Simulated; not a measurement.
Starting structure for N on the 1x1 (100) surface of rock-salt MgO (cut with top plane Mg + O), one in a 1x1 cell, started at the site 'top O'.

Host crystal: rock-salt MgO, with a band gap (PBE, scalar-relativistic without spin-orbit coupling).

```xyz
9
Lattice="3.0078 0.0000 0.0000 0.0000 3.0078 0.0000 0.0000 0.0000 25.5000" Properties=species:S:1:pos:R:3 pbc="T T T"
Mg     1.5039     1.5039     9.5840
O      0.0000     0.0000     9.5346
Mg     0.0000     0.0000    11.6812
O      1.5039     1.5039    11.6908
Mg     1.5039     1.5039    13.8188
O      0.0000     0.0000    13.8092
Mg     0.0000     0.0000    15.9160
O      1.5039     1.5039    15.9654
N      1.5039     1.5039    17.3654
```

Level of theory: PBE (plane waves to 420 eV, PAW).

Slab: 9 atoms, 6.4 Å thick at the start under the adsorbate (thin: gaps and levels are the slab's own); k 6x6x1, smearing 0.01 eV, dipole-corrected; 4 atoms held, the rest relaxed; start symmetry kept, larger cells not searched; spin-polarised, no spin-orbit, no U, no dispersion correction. Held atoms (counted from 1): 1, 2, 3, 4.

Which atoms move most when this structure relaxes, how far, and what energy is gained?

the energy falls by 1.21 eV; the adsorbate paired with a surface O atom. The run ends with a moment of 1.0 μB a cell. At the end it is bonded to 4 Mg + O. In PBE it is, or lies within 0.03 eV of, the lowest of the starts that converged. Moves over a fifth of the largest (Å, atoms counted from 1):

```
atom    Δx    Δy    Δz
----  ----  ----  ----
Mg7   0.00  0.00  0.92
```

Path of the relaxation:

| step | E − E_final (eV) |
|---|---|
| 1 | 1.206 |
| 2 | 0.539 |
| 3 | 0.155 |
| 4 | 0.071 |
| 5 | 0.024 |
| 6 | 0.008 |
| 7 | 0.000 |
| 8 | 0.000 |
